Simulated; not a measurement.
# Band gap of SiS₂ (Ibam, No. 72) at several levels of theory

No measured value is used here.

```tsv
level (code)	value (eV)	cell (Å³/atom)
LDA	?	22.82
PBE	?	32.82
PBE-D3(BJ)	2.61 (indirect)	23.81
r²SCAN-D4	3.16 (indirect)	24.60
B3LYP (VWN-RPA form)	4.22 (indirect)	24.87
HSE06	4.26 (indirect)	31.45
G0W0@PBEsol	4.63 (indirect)	24.57
G0W0@PBEsol+SOC	4.63	24.57
```

Some entries are withheld; supply them.


- LDA, value (eV): 2.46 (indirect)
- PBE, value (eV): 3.09 (indirect)

Computed values are for a static lattice.  PBE and HSE06: the relaxed cells are over a tenth larger than the published one, because SiS₂ consists of chains held together by dispersion, which these functionals lack; their gaps belong to these swollen cells. G0W0@PBEsol+SOC: spin–orbit coupling enters as the shift of the gap found with a semilocal functional. Values are at the level's own relaxed cell; B3LYP (VWN-RPA form) at a fixed cell, not relaxed at this level and not confirmed as the measured one; G0W0@PBEsol at the measured cell; G0W0@PBEsol+SOC at the measured cell. Cutoffs and k meshes differ between the levels. The program's density-functional and Hartree–Fock values are scalar-relativistic unless marked +SOC, with PAW data made under PBE.
